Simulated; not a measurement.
We consider cubic perovskite RbMnF₃, described by r²SCAN+rVV10 (PAW).

Settings: plane-wave cutoff 560 eV, 8×8×8 k mesh, Fermi–Dirac smearing 0.01 eV, spin-polarised start, scalar-relativistic PAW data made under PBE.

Cell (relaxed at this level):

```
CELL_PARAMETERS angstrom
      4.21221     0.00000     0.00000
      0.00000     4.21221     0.00000
      0.00000     0.00000     4.21221
ATOMIC_POSITIONS crystal
  Rb 0.00000 0.00000 0.00000
  Mn 0.50000 0.50000 0.50000
  F  0.50000 0.00000 0.50000
  F  0.00000 0.50000 0.50000
  F  0.50000 0.50000 0.00000
```

Q: What does this level give for the smallest direct gap on the k points sampled, band gap, bulk modulus B0 and direct gap at Γ?

A: 
- smallest direct gap on the k points sampled = 3.45 eV
- band gap = 2.29 eV
- bulk modulus B0 = 75.6 GPa
- direct gap at Γ = 4.40 eV

Note: the cell was run ferromagnetic (5 μB per formula unit, high-spin Mn²⁺), whereas real RbMnF₃ is a G-type antiferromagnet, so the gaps are those of the ferromagnetic state; the relaxation could not lower the start's symmetry, so the cell can be a saddle point above a distorted one.

Spin–orbit coupling is not included.

Computed values are for the static lattice.

It cost roughly 8 core-minutes of CPU time.
